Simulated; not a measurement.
Step 1 of the relaxation of Ge on the Ga site in zinc-blende GaP, charge +1: positions (Å) and forces (eV/Å). The numbers are results of PBE, PAW (plane waves to 420 eV), not measurements. 2×2×2 shifted k-points, no spin polarisation. The relaxation began from the geometry relaxed at the charge before, with small random moves. Other starts of this defect can end lower.

```
64
Lattice="11.0145 0.0000 0.0000 0.0000 0.0000 -11.0145 0.0000 11.0145 0.0000" Properties=species:S:1:pos:R:3:forces:R:3 pbc="T T T"
Ge     0.0207     0.0211     0.0001   -0.1217    0.0032   -0.0595
Ga     0.0141     2.7923    -2.7786    0.1049   -0.0141   -0.0153
Ga     2.7701     2.7524     0.0253   -0.1252    0.2339   -0.3296
Ga     2.7730     0.0399    -2.7715   -0.0694   -0.0250    0.0559
P      1.3629     4.1390    -1.3719    0.1179   -0.0646    0.2255
P      1.3687     1.3831    -4.1273   -0.0246    0.0270   -0.0712
P      4.1184     1.3871    -1.3730    0.1313   -0.0019    0.0796
P      4.1192     4.1418    -4.1166   -0.0137    0.0064   -0.0381
Ga    -0.0154     5.5165     0.0129    0.0496    0.0150   -0.0658
Ga    -0.0117     8.2641    -2.7896   -0.2244   -0.0174    0.3200
Ga     2.7498     8.2416    -0.0148    0.1277    0.0068    0.6114
Ga     2.7390     5.5220    -2.7446    0.0215   -0.0897   -0.0064
P      1.4221     9.6198    -1.3786   -0.5361    0.4230   -0.1280
P      1.3604     6.8919    -4.1221    0.1656   -0.0348   -0.0710
P      4.1153     6.8942    -1.3681    0.1199   -0.0533   -0.1800
P      4.1172     9.6453    -4.1272    0.0649   -0.0188    0.0254
Ga    -0.0090     0.0065    -5.5024   -0.0147   -0.0034    0.0378
Ga    -0.0461     2.7494    -8.2381    0.0061    0.3540    0.1025
Ga     2.7482     2.7641    -5.4987   -0.0273    0.0675    0.0356
Ga     2.7577     0.0361    -8.2339    0.1443   -0.6518    0.0523
P      1.3687     4.1443    -6.8766   -0.0573   -0.1932   -0.0520
P      1.3953     1.4034    -9.5699   -0.3937   -0.0948   -0.6143
P      4.1164     1.3832    -6.8715    0.1440    0.2058    0.0264
P      4.1221     4.1454    -9.6299   -0.0007   -0.0270    0.1211
Ga    -0.0072     5.5131    -5.4993   -0.0430    0.0189   -0.0405
Ga     0.0094     8.2725    -8.2112    0.0490   -0.1597   -0.2722
Ga     2.7399     8.2670    -5.4914    0.0323   -0.0407   -0.1269
Ga     2.7406     5.5155    -8.2468    0.0306    0.0824   -0.0591
P      1.3670     9.6491    -6.8768    0.1515    0.1492    0.1163
P      1.3607     6.8920    -9.6284    0.0090    0.0514    0.0136
P      4.1231     6.8946    -6.8781   -0.0319   -0.0249    0.0800
P      4.1175     9.6435    -9.6310   -0.0847    0.0421   -0.0178
Ga     5.4956     0.0055     0.0048   -0.0571    0.0363    0.0607
Ga     5.4996     2.7628    -2.7514   -0.0307    0.0436    0.0259
Ga     8.2431     2.7925     0.0462   -0.0908   -0.1090   -0.1635
Ga     8.2378     0.0052    -2.7190   -0.0458   -0.2004   -0.4290
P      6.8728     4.1410    -1.3737    0.0271   -0.0260    0.0274
P      6.8722     1.3855    -4.1281    0.0866    0.0061    0.1289
P      9.6122     1.4212    -1.4242    0.3613   -0.1359    0.7154
P      9.6255     4.1450    -4.1260   -0.0649   -0.0224   -0.0404
Ga     5.4936     5.5210     0.0075    0.0594   -0.0298   -0.0293
Ga     5.4969     8.2706    -2.7483   -0.0252   -0.0410   -0.0417
Ga     8.2136     8.2844    -0.0039    0.2681   -0.2668   -0.1305
Ga     8.2513     5.5174    -2.7454   -0.0239    0.0444    0.0183
P      6.8676     9.6497    -1.3717   -0.1106    0.0467    0.0226
P      6.8688     6.8900    -4.1196    0.0661    0.0320   -0.0220
P      9.6299     6.8877    -1.3699   -0.0291    0.2369    0.0200
P      9.6243     9.6512    -4.1237   -0.0829    0.0823   -0.0016
Ga     5.5003     0.0108    -5.5002   -0.0309   -0.0471    0.0084
Ga     5.4973     2.7652    -8.2530    0.0243   -0.0058    0.0138
Ga     8.2499     2.7650    -5.5002   -0.0024    0.0056   -0.0087
Ga     8.2637    -0.0097    -8.2450   -0.2938    0.3769    0.0374
P      6.8776     4.1367    -6.8756   -0.0437    0.0561    0.0049
P      6.8717     1.3876    -9.6331    0.0815   -0.1516    0.0941
P      9.6242     1.3813    -6.8737   -0.0575   -0.1028    0.0920
P      9.6245     4.1472    -9.6275    0.1223   -0.0220    0.0913
Ga     5.4981     5.5146    -5.4938   -0.0327   -0.0047   -0.0563
Ga     5.4996     8.2718    -8.2466   -0.0827   -0.0237   -0.0690
Ga     8.2475     8.2651    -5.5056   -0.0180   -0.0172    0.1212
Ga     8.2525     5.5214    -8.2486   -0.0697   -0.0528   -0.0137
P      6.8686     9.6418    -6.8716    0.1191   -0.0006   -0.0696
P      6.8758     6.8945    -9.6282   -0.0241    0.0512    0.0592
P      9.6254     6.8908    -6.8792    0.0017    0.0514    0.0604
P      9.6251     9.6456    -9.6208    0.2974    0.0185   -0.2823
```

The cell's energy here lies 0.18 eV above the relaxed end, reached after 4 steps.
